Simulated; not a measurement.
## The (110) surface of tetragonal BaTiO3 in its 1x1 cell (cut with top plane 2 O, bottom plane 2 O), relaxed from an ideal cut (the real face may reconstruct), outermost plane spacing 1.41 Å in the ideal cut (one of several cuts of this face), with 2 O a cell over the bulk's ratio, from a spin-polarised start

The numbers are results of PBE (plane waves to 420 eV, PAW), not measurements.

Model: 22-atom slab, Ba4O14Ti4, 11.3 Å thick at the start, 6x5x1 mesh, Fermi-Dirac 0.025 eV, dipole correction, all atoms relaxed; symmetry of the start imposed; spin-polarised from one start with parallel moments (other orders not tried), ending with about 4.0 μB a cell, a value that depends on the mesh; orders that need a larger cell were not tried, no spin-orbit, no U. The slab shows no gap over 0.04 eV on its mesh.

```yaml
work_function_of_the_top_face: 6.73 eV
ionisation potential (bulk valence edge below the top vacuum level): 5.98 eV
energy_released_by_relaxation: 1.55 eV
cost: very roughly 22 core-minutes
```
